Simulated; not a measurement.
# Sc on the 1x1 (111) surface of rock-salt TiN (cut with top plane N), one in a 2x2 cell, started at the site 'hollow Ti'

Host crystal: rock-salt TiN, a metal or without a clear band gap (PBE).

Method: PBE (plane waves to 420 eV, PAW).

Set-up: 29 atoms, 6.9 Å thick at the start under the adsorbate (thin: gaps and levels are the slab's own); mesh 5x5x1; 0.1 eV smearing; dipole correction on; 12 atoms held, the rest relaxed; symmetry of the start imposed; no spin, no spin-orbit, no U, no dispersion correction. At the end it is bonded to 3 N + 3 Ti. In PBE it is, or lies within 0.03 eV of, the lowest of the starts that converged.

```
Item                                                                                                                                             Result
--------------------------------------------------------------------------------------  ---------------------------------------------------------------
adsorption energy against an atom of hcp Sc                                                                                                    -3.20 eV
work function of the top face                                                                                                                   1.54 eV
change of the step from the bottom to the top vacuum level, against the clean slab                                                             -5.23 eV
energy released by relaxation                                                                                                                   5.56 eV
height of the binding atom over the mean of the host atoms within 0.3 Å of the top one                                                          1.176 Å
nearest host atoms of the binding atom                                                                            N at 2.00 Å, N at 2.00 Å, N at 2.00 Å
largest move of a host atom                                                                                                                      0.19 Å
note                                                                                    in the relaxation the adsorbate left its starting site by 0.9 Å
cost                                                                                                                       very roughly 23 core-minutes
```

A negative adsorption energy means that the adsorbate is more stable on the surface than in its reference.
